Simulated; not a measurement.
Base system: Li in the bcc (W type) structure (space group Im-3m, No. 229; a = 3.4352 Å).

The other end (x = 1) is K in the bcc (W type) structure (space group Im-3m, No. 229): 73.56 Å³/atom, gap zero.

The values are results of DFT with PBE, PAW potentials and a 420 eV plane-wave cutoff, scalar-relativistic without spin-orbit coupling, not measurements.

K replaces a fraction x of Li; each row is one arrangement (x, atoms in the cell, starting space group or random), fully relaxed.

One change was made to it. Results:

```json
[
 {"quantity": "deviation of the volume from the linear (Vegard-type) interpolation", "base": "–", "after": "-5.8 %"},
 {"quantity": "mixing energy (to 0.01 eV only: unlike meshes or grids)", "base": "–", "after": "+0.19 eV/atom"},
 {"quantity": "shortest interatomic distance", "base": "2.975 Å", "after": "3.444 Å"}
]
```

Task: Which change produced these results?
A) x(K) = 0.25, 4 atoms, R-3m
B) x(K) = 0.75, 4 atoms, Immm
C) x(K) = 0.5, 4 atoms, Fd-3m
D) x(K) = 0.25, 4 atoms, Cmmm

Result: A, x(K) = 0.25, 4 atoms, R-3m. For comparison, the shortest interatomic distance in the other runs: x(K) = 0.25, 4 atoms, Cmmm gives 2.926 Å; x(K) = 0.75, 4 atoms, Immm gives 3.849 Å; x(K) = 0.5, 4 atoms, Fd-3m gives 3.844 Å.

Each cell is one ordered arrangement of few atoms, which overstates ordering effects compared with a random alloy. Whether these cells are dynamically stable was not tested. Under x(K) = 0.25, 4 atoms, Cmmm the cell changed shape so far that it is another structure.
